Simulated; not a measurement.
Base system: TaN (space group P6/mmm, No. 191; a = 5.2017 Å, c = 2.9061 Å).

The change: Sb takes the place of N on all its sites; the structure is relaxed again.

Levels (PAW): PBEsol (420 eV, no SOC); PBEsol+SOC (420 eV, with spin-orbit coupling).

The geometry is relaxed with PBEsol.

* **PBEsol pressure**: 0.0 GPa

With PBEsol+SOC at the same geometry, the pressure goes from zero to 0.2 GPa.

Single points use the geometry relaxed with PBEsol. The spin-orbit shifts are approximate. Stability against distortions was not tested. As relaxed here, TaSb is a hypothetical phase, not in the database extracts checked. The runs without spin-orbit coupling are not spin-polarised. TaSb changed shape or symmetry markedly on relaxing and may have left the parent's structure type. TaSb has a high density of states at the Fermi level and may be magnetic at this level. This is not the structure that TaN has at room temperature and ambient pressure.
